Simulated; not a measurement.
Data:

End structure of a Ag vacancy (middle of the slab) in a 3x3 cell of the 1x1 (111) surface of fcc Ag:

```xyz
35
Lattice="8.8001 0.0000 0.0000 -4.4001 7.6212 0.0000 0.0000 0.0000 26.5000" Properties=species:S:1:pos:R:3 pbc="T T T"
Ag     0.0000     1.6936     9.6916
Ag    -1.4667     4.2340     9.6916
Ag    -2.9334     6.7744     9.6916
Ag     2.9334     1.6936     9.6916
Ag     1.4667     4.2340     9.6916
Ag     0.0000     6.7744     9.6916
Ag     5.8668     1.6936     9.6916
Ag     4.4001     4.2340     9.6916
Ag     2.9334     6.7744     9.6916
Ag     0.0145     3.3589    12.0469
Ag    -1.4839     5.9543    12.0469
Ag     4.3683     0.8483    12.0469
Ag     2.9189     3.3589    12.0469
Ag     1.4667     5.9276    12.0513
Ag     7.3652     0.8483    12.0469
Ag     5.8668     3.3872    12.0576
Ag     4.4173     5.9543    12.0469
Ag     0.0200     0.0115    14.3686
Ag    -1.4592     2.5361    14.4056
Ag    -2.9334     5.0894    14.4056
Ag     2.9134     0.0115    14.3686
Ag     1.4667     2.5173    14.3686
Ag    -0.0031     5.0790    14.3940
Ag     5.8668     0.0036    14.3940
Ag     4.3926     2.5361    14.4056
Ag     2.9365     5.0790    14.3940
Ag     0.0021     1.6924    16.7639
Ag    -1.4666     4.2340    16.7900
Ag    -2.9334     6.7768    16.7639
Ag     2.9313     1.6924    16.7639
Ag     1.4667     4.2340    16.7687
Ag     0.0000     6.7744    16.7687
Ag     5.8668     1.6935    16.7900
Ag     4.4000     4.2340    16.7900
Ag     2.9334     6.7744    16.7687
```

Model: 35-atom slab, 7.1 Å thick at the start (thin: gaps and levels are the slab's own), 4x4x1 mesh, Fermi-Dirac 0.1 eV, dipole correction, 9 atoms held, the rest relaxed; held to the start's symmetry, so lower structures may exist; no spin, no spin-orbit, no U.

Problem. Give the change of the work function at the level PBE.

Solution. 0.032 eV

Problem. Predict the change of the step from the bottom to the top vacuum level, against the clean slab from PBE.

Solution. 0.039 eV

Problem. What formation energy against fcc Ag does PBE give?

Solution. 65 kJ/mol

Problem. What work function of the top face does PBE give?

Solution. 4.47 eV
